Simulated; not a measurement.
**Worked example: self-consistent single point of TiGa5Co (P4/mmm, 7 atoms in the cell) in the unnamed code**

Method: LDA (PW92), PAW files made with PBE (plane waves; the unnamed code).

The input file:

Unnamed-code input:
```yaml
# TiGa5Co
crystal:
  lattice:
    - [4.02856000, 0.00000000, 0.00000000]
    - [0.00000000, 4.02856000, 0.00000000]
    - [0.00000000, 0.00000000, 6.44181000]
  atoms:
    - { symbol: Ti, position: [0.00000000, 0.00000000, 0.00000000] }
    - { symbol: Ga, position: [0.00000000, 0.50000000, 0.29802000] }
    - { symbol: Ga, position: [0.00000000, 0.50000000, 0.70198000] }
    - { symbol: Ga, position: [0.50000000, 0.00000000, 0.29802000] }
    - { symbol: Ga, position: [0.50000000, 0.00000000, 0.70198000] }
    - { symbol: Ga, position: [0.50000000, 0.50000000, 0.00000000] }
    - { symbol: Co, position: [0.00000000, 0.00000000, 0.50000000] }
kpoints:
  mp_grid:
    grid: [5, 5, 3]
hamiltonian:
  xc: lda
  pseudopotentials:
    paw: { folder: ./paw }
    kind: paw
scf:
  occupations:
    method: gaussian
    width: 0.1
output:
  forces: true
  eigenvalues: true
  stress: true
```

Output, abridged:

```
WARN basis.ecutwfc = 420 eV, the default
WARN dft: RAYON_NUM_THREADS=1 ignored (pool sized by the plan → 1); use --threads N
Pseudopotentials: kind: paw
Pseudopotential: Ti, paw, valence charge 12
Pseudopotential: Ga, paw, valence charge 13
Pseudopotential: Co, paw, valence charge 17
Crystal: 7 atoms, lattice volume = 104.546 Å³
Basis set: ecut = 420 eV, 2069 PW (Γ)
Bands: 57, of which v1, the nominal top of the filled ones, is band 47 counted from 1 (46 counted from 0)
Symmetry: 16 space group operations
Space group: P4/mmm (ITA 123), of the structure as read, at distance tolerance 4.7e-5 Å
k-points: 12 of 75
PAW frozen core: Ti, regenerated for the run's functional, and the local potential with it
PAW frozen core: Ga, regenerated for the run's functional, and the local potential with it
PAW frozen core: Co, regenerated for the run's functional, and the local potential with it
Initial density: superposition of atomic densities (chi_scale 0.1, normalization cell, long waves kept (reshape's long-wave potential 0.04 eV rms))
Initial wavefunctions: pseudopotential atomic-orbital guess
Eigensolver: davidson
Functional: x = slater, c = lda
SCF iter   1: F=—  HF=-26053.116314 eV  |F-HF|=—  |Δ(HF+E_count)|=         —  Δρ=1.11e-1  dr2=1.75e1  ethr=3.10e-3  ⟨swp⟩=5.8  Hψ=2242  notcnv=0  defer=1
all-band conjugate gradients solve this SCF's bands
preconditioner: auto → Resta (q_TF=auto, 2.680 Å⁻¹)
SCF iter   2: F=—  HF=-26051.253151 eV  |F-HF|=—  |Δ(HF+E_count)|=    1.86e0  Δρ=3.83e-2  dr2=2.63e0  ethr=3.10e-3  ⟨swp⟩=3.0  Hψ=1388  notcnv=0  defer=35
preconditioner: auto → Kerker (q_TF=auto, 2.680 Å⁻¹)
SCF iter   3: F=—  HF=-26050.839633 eV  |F-HF|=—  |Δ(HF+E_count)|=   4.14e-1  Δρ=1.36e-2  dr2=4.97e-1  ethr=2.80e-3  ⟨swp⟩=3.1  Hψ=1249  notcnv=0  defer=33
SCF iter   4: F=—  HF=-26050.740322 eV  |F-HF|=—  |Δ(HF+E_count)|=   9.93e-2  Δρ=1.05e-2  dr2=1.36e-1  ethr=5.29e-4  ⟨swp⟩=2.2  Hψ=1248  notcnv=0  defer=33
SCF iter   5: F=—  HF=-26050.725199 eV  |F-HF|=—  |Δ(HF+E_count)|=   1.51e-2  Δρ=2.46e-3  dr2=2.08e-2  ethr=1.45e-4  ⟨swp⟩=3.0  Hψ=1202  notcnv=0  defer=33
SCF iter   6: F=—  HF=-26050.720274 eV  |F-HF|=—  |Δ(HF+E_count)|=   4.93e-3  Δρ=1.42e-3  dr2=3.89e-3  ethr=2.22e-5  ⟨swp⟩=2.1  Hψ=829  notcnv=0  defer=33
SCF iter   7: F=—  HF=-26050.719696 eV  |F-HF|=—  |Δ(HF+E_count)|=   5.78e-4  Δρ=9.95e-4  dr2=1.45e-3  ethr=4.14e-6  ⟨swp⟩=2.0  Hψ=818  notcnv=0  defer=33
SCF iter   8: F=—  HF=-26050.719651 eV  |F-HF|=—  |Δ(HF+E_count)|=   4.54e-5  Δρ=2.44e-4  dr2=7.97e-5  ethr=1.54e-6  ⟨swp⟩=2.1  Hψ=866  notcnv=0  defer=33
SCF iter   9: F=—  HF=-26050.719637 eV  |F-HF|=—  |Δ(HF+E_count)|=   1.36e-5  Δρ=1.01e-4  dr2=7.66e-6  ethr=8.48e-8  ⟨swp⟩=2.1  Hψ=1116  notcnv=0  defer=33
SCF iter  10: F=—  HF=-26050.719630 eV  |F-HF|=—  |Δ(HF+E_count)|=   6.79e-6  Δρ=3.06e-5  dr2=1.00e-6  ethr=8.14e-9  ⟨swp⟩=2.1  Hψ=1089  notcnv=0  defer=32
SCF iter  11: F=—  HF=-26050.719631 eV  |F-HF|=—  |Δ(HF+E_count)|=   1.11e-7  Δρ=1.94e-5  dr2=4.44e-7  ethr=1.07e-9  ⟨swp⟩=2.0  Hψ=1106  notcnv=0  defer=32
SCF iter  12: F=-26050.719631 eV  HF=-26050.719631 eV  |F-HF|=1.42e-8  |Δ(HF+E_count)|=   4.30e-8  Δρ=4.87e-6  dr2=1.88e-8  ethr=1.06e-10  ⟨swp⟩=9.2  Hψ=2980  notcnv=0
SCF 1 converged in 12 iterations: F = -26050.719631 eV  dr2 = 1.88e-8
SCF converged after 12 iterations
Free energy (F): -26050.719631 eV
Harris-Foulkes:  -26050.719631 eV  (|F-HF|=1.42e-8)
Internal energy: -26050.690454 eV  (E = F + TS)
E sigma→0 (E₀):  -26050.705042 eV
Entropy (-TS):   -0.029176 eV (-4.168 meV/atom)
Fermi energy:    13.211513 eV
--- Per-component energies (eV) ---
  E_band       = -473.034590
  E_kinetic    = 1145.365500
  E_local      = -10166.280751  (includes V_loc(G=0)·N_el)
  E_nonlocal   = 47.462723
  E_hartree    = 5915.477033
  E_xc         = -528.714980
  E_vxc        = -554.002932  (∫ρ·V_xc dr)
  E_paw        = -12077.453337  (= ΣΔE_a)
  E_vpaw       = -2776.521545  (= ΣTr[D̂ρ^β])
  E_aug_tail   = -0.001038  (compensation charges beyond the density's cutoff)
  E_ewald      = -10395.932212
  E_core_change = 9.386609  (= ΣΔE_core)
  E_smearing   = -0.029176  (= −TS)
  E_closure    = -0.000000  (closes the sum)
  Σ components = -26050.719631   (vs F -26050.719631, Δ=0.00e0)
--- Forces (eV/Å), atoms counted from 1 ---
  atom   1  Ti    -0.00000000    -0.00000000     0.00000000
  atom   2  Ga     0.00000000     0.00000000    -0.13522827
  atom   3  Ga     0.00000000     0.00000000     0.13522827
  atom   4  Ga    -0.00000000     0.00000000    -0.13522827
  atom   5  Ga     0.00000000     0.00000000     0.13522827
  atom   6  Ga    -0.00000000     0.00000000     0.00000000
  atom   7  Co    -0.00000000     0.00000000     0.00000000
  max |Σ_I F_I| component: 2.78e-17 eV/Å
--- Stress (GPa, compression-positive) ---
       -5.361179       0.000000       0.000000
        0.000000      -5.361179       0.000000
        0.000000       0.000000      -5.291207
  P = ⅓ Tr σ = -5.3379 GPa (-53.379 kbar)
  The stress holds the Pulay correction. Without it, at fixed plane waves, as pw.x and ABINIT print it: P = -5.3781 GPa
--- Band table (eV; the first three rows and the last of 12) ---
  k-point 0: bands = ["-80.7408", "-44.4944", "-44.4944", "-44.4558", "-43.4907", "-20.1235", "-20.1235", "-20.0255", "-2.2461", "-2.1823", "-2.1524", "-2.1524", "-2.1320", "-2.1055", "-2.1044", "-2.0471", "-2.0447", "-2.0447", "-1.9543", "-1.9071", [...]
  k-point 1: bands = ["-80.7408", "-44.4944", "-44.4944", "-44.4558", "-43.4907", "-20.1235", "-20.1235", "-20.0257", "-2.2048", "-2.2001", "-2.2001", "-2.1654", "-2.1270", "-2.1134", "-2.0815", "-2.0778", "-1.9639", "-1.9593", "-1.9593", "-1.9548", [...]
  k-point 2: bands = ["-80.7408", "-44.4946", "-44.4944", "-44.4557", "-43.4905", "-20.1292", "-20.1233", "-20.0250", "-2.2187", "-2.1552", "-2.1418", "-2.1315", "-2.1300", "-2.0738", "-2.0581", "-2.0385", "-2.0351", "-2.0156", "-1.9604", "-1.9354", [...]
  k-point 11: bands = ["-80.7407", "-44.4949", "-44.4949", "-44.4555", "-43.4896", "-20.1365", "-20.1362", "-20.0226", "-2.1412", "-2.1147", "-2.1073", "-2.1043", "-2.0829", "-2.0605", "-2.0349", "-2.0286", "-2.0124", "-1.9817", "-1.9554", [...]
```

The run converged in 12 iterations.

The starting cell comes from a database of computed structures (which also holds hypothetical and non-ambient phases and stackings), without a prior relaxation at this level. Spin polarisation is off. With a pressure of about -5 GPa the cell is away from its equilibrium volume at this level. The unnamed code's pressure includes its estimate of the finite-basis (Pulay) stress.
